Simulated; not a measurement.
# KTaO3: response to strain

Start from KTaO3 in the cubic perovskite structure (space group Pm-3m, No. 221).

```
CELL_PARAMETERS angstrom
      3.95200     0.00000     0.00000
      0.00000     3.95200     0.00000
      0.00000     0.00000     3.95200
ATOMIC_POSITIONS crystal
  K  0.00000 0.00000 0.00000
  Ta 0.50000 0.50000 0.50000
  O  0.50000 0.00000 0.50000
  O  0.00000 0.50000 0.50000
  O  0.50000 0.50000 0.00000
```

Cartesian axes are those of the cell as printed.

Strains are applied to the cell and any free atomic positions relax.

The values are results of LDA, no spin-orbit coupling, not measurements.

Notes on the quantities. pressure: mean of the normal stresses, compression positive; energy relative to the base: free energy F.

```csv
case,shortest interatomic distance,pressure,energy relative to the base,smallest direct gap
base,1.976 Å,-0.01 GPa,0 meV/atom,2.73 eV
uniaxial strain ε_zz = −3.00 %,1.917 Å,7.52 GPa,+19 meV/atom,2.69 eV
uniaxial strain ε_zz = −2.40 %,1.929 Å,5.84 GPa,+12 meV/atom,[?]
uniaxial strain ε_zz = −1.80 %,1.940 Å,4.26 GPa,+6.6 meV/atom,2.71 eV
uniaxial strain ε_zz = −1.20 %,1.952 Å,2.76 GPa,+2.9 meV/atom,2.72 eV
uniaxial strain ε_zz = −0.60 %,1.964 Å,[?],+0.7 meV/atom,2.72 eV
```

Some entries are withheld; estimate them.


- uniaxial strain ε_zz = −2.40 %, smallest direct gap: 2.70 eV
- uniaxial strain ε_zz = −0.60 %, pressure: 1.34 GPa

With Ta present, leaving out spin-orbit coupling can change the band edges. Semilocal Kohn–Sham gaps tend to fall short of experiment. Stability against distortions was not tested.
